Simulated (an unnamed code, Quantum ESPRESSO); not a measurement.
A Quantum ESPRESSO input for a self-consistent single point of SrFe₂As₂ (I4/mmm, 5 atoms in the cell) (DFT, PBEsol, plane waves, PSlibrary ultrasoft (PBE) pseudopotentials):

```fortran
&CONTROL
 calculation = 'scf'
 prefix = 'Sr(FeAs)2'
 outdir = './tmp/'
 pseudo_dir = './'
 tprnfor = .true.
 tstress = .true.
/
&SYSTEM
 ibrav = 7
 celldm(1) = 7.267145903
 celldm(3) = 2.97422618218
 nat = 5
 ntyp = 3
 ecutwfc = 55
 ecutrho = 385
 occupations = 'smearing'
 smearing = 'gaussian'
 degauss = 0.0147
 input_dft = 'pbesol'
/
&ELECTRONS
 conv_thr = 1e-10
/
ATOMIC_SPECIES
Sr    87.6200  Sr.pbe-spn-rrkjus_psl.1.0.0.UPF
Fe    55.8450  Fe.pbe-n-rrkjus_psl.1.0.0.UPF
As    74.9216  As.pbe-n-rrkjus_psl.1.0.0.UPF
ATOMIC_POSITIONS {crystal}
Sr    0.000000000    0.000000000    0.000000000
Fe   -0.500000000    0.750000000    0.250000000
Fe   -0.500000000    0.250000000    0.750000000
As    0.000000000    0.649000000    0.649000000
As    0.000000000    0.351000000    0.351000000
K_POINTS {automatic}
6 6 6  0 0 0
```

Problem. Translate this input to the unnamed code.

Solution. This is the input that was run; spellings and numerical settings could be chosen otherwise.

Unnamed-code input:
```yaml
# Sr(FeAs)2
crystal:
  lattice:
    - [-1.922804, 1.922804, 5.718854]
    - [1.922804, -1.922804, 5.718854]
    - [1.922804, 1.922804, -5.718854]
  atoms:
    - { symbol: Sr, position: [0.000000, 0.000000, 0.000000] }
    - { symbol: Fe, position: [0.250000, 0.750000, 0.500000] }
    - { symbol: Fe, position: [0.750000, 0.250000, 0.500000] }
    - { symbol: As, position: [0.649000, 0.649000, 0.000000] }
    - { symbol: As, position: [0.351000, 0.351000, 0.000000] }
kpoints:
  mp_grid: { grid: [6, 6, 6] }
hamiltonian:
  xc: pbesol
  pseudopotentials: { paw: { folder: ./paw }, kind: paw }
scf:
  occupations: { method: gaussian, width: 0.2 }
output:
  forces: true
  eigenvalues: true
  stress: true
```

Basis, cutoffs, solver keys and any potentials are the target program's own. This input uses DFT, PBEsol, plane waves, PAW files made with PBE.

The starting cell comes from a database of computed structures (which also holds hypothetical and non-ambient phases and stackings), without a prior relaxation at this level. For this run, on top of that: lattice scaled by 0.98.
